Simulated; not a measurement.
# HgS: energy against strain

HgS (zinc blende, F-43m, 26.886 Å³/atom at rest) under an equal strain ε in the (111) plane with the normal axis free, as in a coherent film. PBE in a plane-wave DFT program (PAW, default set), 420 eV, 10×10×10 Γ-centred mesh, Fermi-Dirac smearing 0.05 eV; ions are relaxed within the symmetry of each cell.

Here s stands for strain and y for E less E0.

| strain (%) | E less E0 (meV/atom) |
|---|---|
| -1.25 | 2.31 |
| -0.83 | 1.02 |
| -0.42 | 0.26 |
| 0.00 | 0.00 |
| 0.42 | 0.26 |
| 0.83 | 1.02 |
| 1.25 | 2.31 |
| 2.50 | ? |

Fit y of the 7 rows that show it with a parabola. Least squares gives y = 0.000 + 0.0000·s + 1.4787·s². Residuals (row less fit): 0.000, 0.001, -0.001, 0.000, -0.001, 0.001, 0.000; standard error 0.001 (degrees of freedom: 4). Twice the quadratic coefficient over the volume, 2 × 1.4787 meV × 10⁴ × 0.1602 / 26.886 Å³, is twice the biaxial elastic modulus of this plane = 176 ± 0.2 GPa.

**Question.** Predict the withheld y at s = 2.50 from the fit, and compare with the calculation.

**Answer.** y = 0.000 + 0.0000 × 2.50 + 1.4787 × 2.50² = 9.242 meV/atom. The calculation gives 9.17 meV/atom, 0.072 meV/atom below the prediction (0.8 % of the range of y in the table). The row lies outside the fitted rows, so this is an extrapolation. The fitted rows scatter only by rounding.

One order more, fitted to all 13 runs of the series, follows each within 0.01, so the miss is the next term of a smooth law. This level leaves no gap over 0.05 eV at strain -1.25, -0.83, -0.42, 0.00, 0.42, 0.83, 1.25, 2.50, where the mesh may be coarse. HgS is here metacinnabar; cinnabar is the stable form. Rows are the converged runs of the series near zero and its far end; series whose fitted rows scatter by over a few per cent of the range, as at a crossing or softening among them, aren't shown in this form. Most that stay on the fit to the last digits aren't either.
